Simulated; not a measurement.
A computed series for RuO2: pressure series

Start from RuO₂ in the rutile structure (space group P4_2/mnm, No. 136; a = 4.466 Å, c = 3.092 Å).

Cell and atoms are relaxed at each pressure within the rutile symmetry, so the orthorhombic CaCl₂-type distortion that RuO₂ takes under pressure is left out.

The values are results of Kohn–Sham DFT with the PBEsol functional, run with PAW and 420 eV plane waves, no spin-orbit coupling, not measurements.

Notes on the quantities. enthalpy: H = E + PV relative to the base's energy.

| case | enthalpy | volume per atom |
|---|---|---|
| base | – | 10.28 Å³ |
| pressure −2 GPa | -0.13 eV/atom | 10.35 Å³ |
| pressure −1 GPa | -0.06 eV/atom | 10.32 Å³ |
| pressure 3 GPa | +0.19 eV/atom | 10.17 Å³ |
| pressure 7 GPa | +0.44 eV/atom | 10.04 Å³ |
| pressure 15 GPa | +0.94 eV/atom | ___ |
| pressure 30 GPa | +1.84 eV/atom | 9.41 Å³ |
| pressure 50 GPa | +2.98 eV/atom | 9.00 Å³ |
| pressure 75 GPa | +4.36 eV/atom | 8.58 Å³ |
| pressure 100 GPa | +5.67 eV/atom | 8.24 Å³ |

Q: Fill in the withheld entries from the trend.

A: 
- pressure 15 GPa, volume per atom: 9.79 Å³

Load acts through the strain it causes; cell and atoms are relaxed under it. No phonon test of stability was made. Competing high-pressure phases were not computed. No Hubbard U is applied, and correlation can decide whether such a compound is a metal. The final runs are not spin-polarised.
